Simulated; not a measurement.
A geometry from early in the relaxation of Li on the (0001) surface of wurtzite GaN (2x2 with 3 H on 4 top atoms; a constructed slab, bottom: 3 H on 4 bottom sites), one in a cell of 36 Å², started at the site 'hollow H-H-H'.

Host crystal: wurtzite GaN, with a band gap (PBE, scalar-relativistic without spin-orbit coupling).

```xyz
47
Lattice="6.4370 0.0000 0.0000 -3.2185 5.5746 0.0000 0.0000 0.0000 33.0000" Properties=species:S:1:pos:R:3 pbc="T T T"
N      1.6121     0.9274    10.7319
N      4.8248     0.9274    10.7315
N      0.0000     3.7197    10.7315
N      3.2184     3.7164    10.6575
Ga    -0.0001     1.8583    11.3569
Ga     3.2186     1.9411    11.3198
Ga    -1.6810     4.6039    11.3198
Ga     1.6809     4.6041    11.3201
N      0.0000     1.8582    13.3003
N      3.2185     1.8582    13.3003
N     -1.6092     4.6455    13.3003
N      1.6092     4.6455    13.3003
Ga     1.6092     0.9291    13.9466
Ga     4.8277     0.9291    13.9466
Ga     0.0000     3.7164    13.9466
Ga     3.2185     3.7164    13.9466
N      1.6072     0.9303    15.9103
N      4.8297     0.9281    15.9158
N      0.0019     3.7151    15.9158
N      3.2166     3.7175    15.9177
Ga     0.0022     1.8569    16.5711
Ga     3.2163     1.8573    16.5655
Ga    -1.6096     4.6478    16.5655
Ga     1.6095     4.6453    16.5782
N      0.0044     1.8557    18.5322
N      3.2140     1.8552    18.5289
N     -1.6089     4.6508    18.5289
N      1.6088     4.6457    18.5627
Ga     1.6097     0.9288    19.2310
Ga     4.8272     0.9582    19.1848
Ga    -0.0255     3.7023    19.1848
Ga     3.2438     3.7017    19.1831
N      1.6095     0.9289    21.1650
N      4.8277     0.9530    21.1682
N     -0.0208     3.7044    21.1682
N      3.2395     3.7042    21.1669
Ga     0.0237     1.8445    21.9307
Ga     3.1950     1.8447    21.9308
Ga    -1.6093     4.6725    21.9308
Ga     1.6095     4.6453    21.4380
H      1.5967     0.9364     9.7060
H      4.8403     0.9363     9.7056
H      0.0000     3.7019     9.7056
H     -0.0053     1.8613    23.4909
H      3.2239     1.8625    23.4909
H     -1.6103     4.6386    23.4909
Li    -1.6088     2.7870    24.2709
```

Set-up: 47 atoms, 13.8 Å thick at the start with caps and adatoms under the adsorbate (thin: gaps and levels are the slab's own); mesh 4x4x1; 0.01 eV smearing; dipole correction on; one frame; symmetry of the start imposed; spin-polarised, no spin-orbit, no U, no dispersion correction.

Task: Which of the free atoms feel forces over three tenths of the largest in PBE, and what are they? Held atoms (counted from 1): 1, 2, 3, 4, 5, 6, 7, 8, 9, 10, 11, 12, 13, 14, 15, 16, 17, 18, 19, 20, 41, 42, 43.

Result: 

| atom | Fx (eV/Å) | Fy | Fz |
|---|---|---|---|
| Ga40 | 0.00 | 0.00 | 1.86 |
| Ga37 | -0.23 | 0.13 | -1.38 |
| Ga38 | 0.23 | 0.13 | -1.38 |
| Ga39 | 0.00 | -0.27 | -1.38 |
| N33 | 0.00 | 0.00 | 1.23 |
| Ga29 | 0.00 | 0.00 | -0.73 |
| H44 | -0.20 | 0.12 | 0.68 |
| H45 | 0.20 | 0.12 | 0.68 |
| H46 | 0.00 | -0.23 | 0.68 |
| N34 | 0.00 | 0.58 | 0.00 |
| N35 | -0.50 | -0.29 | 0.00 |
| N36 | 0.50 | -0.29 | 0.00 |
